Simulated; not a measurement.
MnHg (Pm-3m, No. 221; start COD 1522376) was calculated with r²SCAN+rVV10 (plane waves, PAW).

Numerical settings: plane-wave cutoff 560 eV, 16×16×16 k mesh, Fermi–Dirac smearing 0.05 eV, spin-polarised with parallel moments, scalar-relativistic PAW data made under PBE.

Cell (relaxed at this level):

```
CELL_PARAMETERS angstrom
      3.30496     0.00000     0.00000
      0.00000     3.30496     0.00000
      0.00000     0.00000     3.30496
ATOMIC_POSITIONS crystal
  Mn 0.50000 0.50000 0.50000
  Hg 0.00000 0.00000 0.00000
```
Starting moments (μB, in the order of the record's atoms Mn Hg): 4.0 0.0.

**Question.** What does this level give for the magnetic moment (largest site, within a sphere)?

**Answer.** 
- magnetic moment (largest site, within a sphere): 4.17 μB

The run finds no gap.

Note: the magnetic order was assumed, not searched for or taken from measurement; the relaxation could not lower the start's symmetry, so the cell can be a saddle point above a distorted one.

Moments are spin moments.

Spin–orbit coupling is not included; it can shift volumes and moduli of such heavy elements.

Static lattice: no zero-point or thermal effects.
